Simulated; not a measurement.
Short convergence ladders for a (001) slab of InSe (cut from a parent of space group no. 194; 8 atoms in the cell)

```
CELL_PARAMETERS angstrom
      4.06194     0.00000     0.00000
     -2.03097     3.51774     0.00000
      0.00000     0.00000    28.10639
ATOMIC_POSITIONS crystal
  In 0.33333 0.66667 0.39425
  In 0.66667 0.33333 0.60576
  In 0.66667 0.33333 0.70584
  In 0.33333 0.66667 0.29416
  Se 0.33333 0.66667 0.56065
  Se 0.66667 0.33333 0.43935
  Se 0.66667 0.33333 0.24905
  Se 0.33333 0.66667 0.75095
```

Base method: PBE (plane waves, PAW).

Base settings: basis.ecutwfc = 420 eV; kpoints.mp_grid.grid = 6 6 1; hamiltonian.xc = pbe; hamiltonian.pseudopotentials = {kind: paw} (the program's default PAW files); scf.occupations.method = fermi_dirac; scf.occupations.width = 0.01 eV.

The count of work is k-points × plane waves × bands × iterations; it is no time. 

**The vacuum**

The mesh stays at the base's, so the ladder's end is converged at best in this setting alone.

Only quantities that move along the ladder and can be compared are tabulated.

```tsv
vacuum between outermost atoms (Å)	free energy less the last step's (meV/atom)	largest difference of a force vector from the last step's (eV/Å)	gap on the mesh (eV)	count of work / last
3.0	7.70	0.140	0.363	0.39
4.0	0.00	0.006	0.690	0.41
5.0	-0.20	0.002	0.910	0.43
6.0	-0.04	0.001	1.013	0.46
7.0	0.02	0.000	1.057	0.48
8.0	0.01	0.000	1.074	0.44
10.0	0.00	0.000	1.082	0.54
12.0	0.00	0.000	1.083	0.59
14.0	0.00	0.000	1.083	0.64
17.0	0.00	0.000	1.083	0.70
20.0	0.00	0.000	1.083	0.77
25.0	0.00	0.000	1.083	0.88
30.0	0.00	0.000	1.083	1.0
```

Smallest vacuum between outermost atoms (Å) that holds the gap on the mesh within 0.01 eV of the last step, with all finer ones: 8.0, at 0.44 of the last step's count of work; the step before is off by 0.026 eV.

Smallest vacuum between outermost atoms (Å) that holds the forces within 0.01 eV/Å of the last step, with all finer ones: 4.0, at 0.41 of the last step's count of work; the step before is off by 0.14 eV/Å.

Smallest vacuum between outermost atoms (Å) that holds the free energy within 5 meV/atom of the last step, with all finer ones: 4.0, at 0.41 of the last step's count of work; the step before is off by 7.7 meV/atom.

**The k-point mesh**

Only quantities that move along the ladder and can be compared are tabulated.

```csv
kpoints.mp_grid.grid,free energy less the last step's (meV/atom),largest difference of a force vector from the last step's (eV/Å),gap on the mesh (eV),count of work / last
2 2 1,305.55,0.142,1.071,0.061
3 3 1,75.51,0.028,1.076,0.081
4 4 1,18.25,0.010,1.081,0.095
5 5 1,4.61,0.003,1.082,0.12
6 6 1,1.42,0.001,1.083,0.19
7 7 1,0.47,0.001,1.060,0.22
8 8 1,0.16,0.000,1.049,0.27
9 9 1,0.06,0.000,1.044,0.32
11 11 1,0.01,0.000,1.043,0.43
13 13 1,0.00,0.000,1.046,0.57
15 15 1,0.00,0.000,1.044,0.73
18 18 1,0.00,0.000,1.042,1.0
```

Coarsest kpoints.mp_grid.grid that holds the forces within 0.02 eV/Å of the last step, with all finer ones: 4 4 1, at 0.095 of the last step's count of work; the step before is off by 0.028 eV/Å.

Coarsest kpoints.mp_grid.grid that holds the free energy within 5 meV/atom of the last step, with all finer ones: 5 5 1, at 0.12 of the last step's count of work; the step before is off by 18 meV/atom.

**The plane-wave cutoff**

The mesh stays at the base's, so the ladder's end is converged at best in this setting alone.

Only quantities that move along the ladder and can be compared are tabulated.

| basis.ecutwfc | free energy less the last step's (meV/atom) | largest difference of a force vector from the last step's (eV/Å) | gap on the mesh (eV) | count of work / last |
|---|---|---|---|---|
| 210 eV | 3786.06 | 0.350 | 0.988 | 0.14 |
| 250 eV | 683.89 | 0.090 | 1.062 | 0.16 |
| 295 eV | 67.29 | 0.010 | 1.079 | 0.21 |
| 355 eV | 2.60 | 0.003 | 1.082 | 0.27 |
| 420 eV | 1.19 | 0.001 | 1.083 | 0.35 |
| 505 eV | 0.25 | 0.000 | 1.083 | 0.47 |
| 630 eV | 0.06 | 0.000 | 1.083 | 0.65 |
| 840 eV | 0.00 | 0.000 | 1.083 | 1.0 |

Coarsest basis.ecutwfc that holds the gap on the mesh within 0.01 eV of the last step, with all finer ones: 295 eV, at 0.21 of the last step's count of work; the step before is off by 0.021 eV.

Coarsest basis.ecutwfc that holds the forces within 0.02 eV/Å of the last step, with all finer ones: 295 eV, at 0.21 of the last step's count of work; the step before is off by 0.090 eV/Å.

Coarsest basis.ecutwfc that holds the free energy within 1 meV/atom of the last step, with all finer ones: 505 eV; the step before is off by 1.2 meV/atom.

On the base run: the starting cell comes from a database of computed structures (which also holds hypothetical and non-ambient phases and stackings), without a prior relaxation at this level. The slab is cut from that crystal, and its faces are unrelaxed. Its lattice was rescaled by up to half a per cent. Spin polarisation is off, though cut faces can carry moments; a gap of a slab can lie between surface states.

Left out of this page: 1 run of the series outside the window shown, repeating another row's setting, or not comparable.

Keys are those of the program.
